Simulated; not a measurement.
The parent structure is ZnSnP2 in the chalcopyrite structure (space group I-42d, No. 122; a = 5.650 Å, c = 11.325 Å). Axes: x, y, z lie along a, b, c of the conventional cell.

All numbers come from Kohn–Sham DFT with the r2SCAN functional, run with PAW and 500 eV plane waves, spin-orbit coupling left out.

Before the change:

* **Band gap**: 1.25 eV
* **Shortest interatomic distance**: 2.380 Å

One thing is altered: tensor shear ε_yz = +1.85 % (engineering shear γ = 0.0370), atoms relaxed at fixed cell.

Q: What happens to the largest internal atomic displacement, band gap, stress, shortest interatomic distance and energy relative to the base?

A: The largest internal atomic displacement is 0.020 Å; the band gap decreases by 0.17 eV, from 1.25 eV to 1.08 eV; the stress (xx, yy, zz, yz, xz, xy; compression positive) is (0.00, 0.07, 0.07, -2.12, 0.00, 0.00) GPa; the shortest interatomic distance decreases by 0.013 Å (2.380 Å → 2.367 Å); the energy increases by 5.5 meV/atom.

The cells carry an imposed strain or load. Whether these cells are dynamically stable was not tested.
